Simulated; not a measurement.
**PtS: uniaxial strain ε_yy = −4.76 %**

The reference is PtS (space group P4_2/mmc, No. 131; a = 3.4750 Å, c = 6.0674 Å). Axes: x, y, z lie along a, b, c of the conventional cell.

Modification: the cell is compressed by 4.76 % along y with no lateral relaxation; the atoms relax in the strained cell.

Method: PBEsol (plane waves to 420 eV, PAW, no spin-orbit coupling). Γ-centred 10×10×6 mesh, Fermi–Dirac width 0.05 eV.

The volume per atom decreases by 0.87 Å³ to 17.45 Å³ and the space group changes from P4_2/mmc (No. 131) to Pmmm (No. 47). The energy increases by 29 meV/atom and the pressure (mean of the normal stresses, compression positive) goes from zero to 7.57 GPa. The band gap shrinks by 0.18 eV, from 0.52 eV to 0.34 eV and the gap character amounts to indirect, S → T–Z (45 % along). The smallest direct gap decreases by 0.076 eV, from 0.52 eV to 0.45 eV and the electron mass becomes 0.34 mₑ along x, 0.48 mₑ along y, 0.24 mₑ along z (off the special points) (base: 0.82 mₑ along c, 1.4 mₑ across (at M)). The largest internal atomic displacement is 0.032 Å and the stress (xx, yy, zz, yz, xz, xy; compression positive) amounts to (3.72, 11.04, 7.95, 0.00, 0.00, 0.00) GPa.

Spin-orbit coupling, missing from the scalar runs, can matter with Pt. Masses are band curvatures over ±0.01 Å⁻¹ around the edge. Whether these cells are dynamically stable was not tested. k-point labels follow each cell's own Brillouin zone.

The program is an electronic-structure code.
